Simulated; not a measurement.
ZnTe under load (space group Imm2): band-edge transport data

```
CELL_PARAMETERS angstrom
      0.05012     3.08258     2.97650
      3.08258     0.05012     2.97650
      3.13269     3.13269     0.00000
ATOMIC_POSITIONS crystal
  Zn 0.49730 0.49730 0.50270
  Te 0.25270 0.25270 0.24730
```

These are PBEsol with spin-orbit coupling, rigid bands (plane waves, PAW) values and carry that method's errors. Condition of this run: uniaxial stress along [110] of -2 GPa (compression positive) (the target of the relaxation). Geometry: cell and atoms relaxed with PBEsol, then loaded as said.

```
Quantity                                                                                                                                                             Result
---------------------------------------------------------------------------------------------------------------------------------------  ----------------------------------
band gap                                                                                                                                                            0.82 eV
electron conductivity mass (300 K, dilute)                                                                                               0.085 (x), 0.085 (y), 0.082 (z) mₑ
hole conductivity mass (300 K, dilute)                                                                                                      0.34 (x), 0.34 (y), 0.30 (z) mₑ
effective density of states N_c (300 K)                                                                                                                         5.6e17 cm⁻³
effective density of states N_v (300 K)                                                                                                                         4.3e18 cm⁻³
density-of-states mass, electrons                                                                                                                                  0.079 mₑ
density-of-states mass, holes                                                                                                                                       0.31 mₑ
Seebeck coefficient, n-type 1e19 cm⁻³, 300 K                                                                                                                       -56 μV/K
Seebeck coefficient, p-type 1e19 cm⁻³, 300 K                                                                                                                       192 μV/K
best p-type power factor at 300 K for τ = 10 fs (best axis; densities from 1e16 to 1e21 cm⁻³ tried, whether or not they can be reached)         4.7 μW/(cm·K²) at 1e20 cm⁻³
```

Rigid bands; masses and Seebeck coefficients take one relaxation time τ for all states and one kind of carrier; polarons and phonon drag are left out.
